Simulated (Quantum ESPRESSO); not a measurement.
**A series of runs on Nb₃In (Pm-3n, 8 atoms in the cell)**

```yaml
crystal:
  lattice:
    - [5.30300, 0.00000, 0.00000]
    - [0.00000, 5.30300, 0.00000]
    - [0.00000, 0.00000, 5.30300]
  atoms:
    - { symbol: Nb, position: [0.25000, 0.00000, 0.50000] }
    - { symbol: Nb, position: [0.50000, 0.75000, 0.00000] }
    - { symbol: Nb, position: [0.75000, 0.00000, 0.50000] }
    - { symbol: Nb, position: [0.50000, 0.25000, 0.00000] }
    - { symbol: Nb, position: [0.00000, 0.50000, 0.75000] }
    - { symbol: Nb, position: [0.00000, 0.50000, 0.25000] }
    - { symbol: In, position: [0.00000, 0.00000, 0.00000] }
    - { symbol: In, position: [0.50000, 0.50000, 0.50000] }
```

Base run A: LDA (PZ), GBRV 1.5 ultrasoft (LDA) pseudopotentials (Quantum ESPRESSO), self-consistent single point.

Its settings: ecutwfc = 40 Ry; ecutrho = 320 Ry; occupations = smearing; smearing = cold; degauss = 0.0147 Ry; potentials = {Nb: nb_lda_v1.uspp.F.UPF, In: in_lda_v1.4.uspp.F.UPF}; K_POINTS = automatic 4 4 4 0 0 0; conv_thr = 1e-10 Ry.

The starting cell comes from a database of published, mostly measured structures (it also holds non-ambient and calculated ones), without a prior relaxation at this level. Spin polarisation is off. In the base run, with a pressure of about -9 GPa the cell is away from its equilibrium volume at this level.

ΔF is the free energy per atom less that of run A. 

Run A gave: pressure (GPa) -8.53.

Runs:
- B: smearing: cold → gauss; degauss: 0.0147 Ry → 0.0073499 Ry
- C: smearing: cold → gauss; degauss: 0.0147 Ry → 0.02205 Ry
- D: smearing: cold → fd; degauss: 0.0147 Ry → 0.0073499 Ry
- E: smearing: cold → fd; degauss: 0.0147 Ry → 0.02205 Ry
- F: smearing: cold → mp; degauss: 0.0147 Ry → 0.0073499 Ry
- G: smearing: cold → mp
- H: degauss: 0.0147 Ry → 0.0073499 Ry
- I: occupations: smearing → tetrahedra_opt; smearing: cold → default; degauss: 0.0147 Ry → default

Q: What does run B change against A?

A: The free energy falls by 6.4 meV/atom and the pressure hardly changes (-8.53 to -8.46 GPa).

Q: What does run E change against A?

A: The free energy goes down by 179 meV/atom and the pressure goes from -8.53 to -6.96 GPa.

Q: What does run I change against A?

A: The free energy rises by 14.3 meV/atom and the pressure goes from -8.53 to -8.42 GPa. Tetrahedra and narrow smearing agree on a dense k-mesh, so the rise mostly shows that the 4×4×4 mesh is too coarse for this metal.

```
run  ΔF (meV/atom)  pressure (GPa)
---  -------------  --------------
A             0.00           -8.53
B             -6.4           -8.46
C            -35.8           -8.04
D            -26.7           -8.16
E           -178.8           -6.96
F             -3.1           -8.55
G             -2.1           -8.50
H             -2.6           -8.56
I             14.3           -8.42
```
